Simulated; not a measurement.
The reference is BaTe in the rock salt structure (space group Fm-3m, No. 225; a = 6.941 Å).

It is then changed as follows: a hydrostatic pressure of 0.3 GPa.

Levels (PAW): PBEsol (420 eV, spin-orbit coupling left out); PBEsol+SOC (420 eV, with spin-orbit coupling).

The geometry is relaxed with PBEsol.

| Item | Result |
|---|---|
| PBEsol lowest conduction level above the VBM at special points | X 1.44 eV; K 2.52 eV; U 2.52 eV; Γ 2.93 eV |
| PBEsol smallest direct gap | 1.80 eV |
| PBEsol valence-band top at Γ | 0.00, 0.00, 0.00 eV |

With PBEsol+SOC at the same geometry, the hole mass (degenerate bands, along [100]) is 0.18, 1.1 mₑ (at Γ); the lowest conduction level above the VBM at special points becomes X 1.16 eV; K 2.24 eV; U 2.24 eV; Γ 2.64 eV (PBEsol: X 1.44 eV; K 2.52 eV; U 2.52 eV; Γ 2.93 eV); the smallest direct gap decreases by 0.29 eV to 1.51 eV; the valence-band top at Γ (three highest Kramers pairs, from the VBM) goes from 0.00, 0.00, 0.00 eV to 0.00, 0.00, -0.87 eV. The threefold valence maximum splits by Δso ≈ 0.87 eV.

Single points use the geometry relaxed with PBEsol. Differences between runs with and without spin-orbit coupling are approximate. With Te present, leaving out spin-orbit coupling can change the band edges. Load acts through the strain it causes; cell and atoms are relaxed under it. Masses are band curvatures over ±0.01 Å⁻¹ around the edge. No phonon test of stability was made.
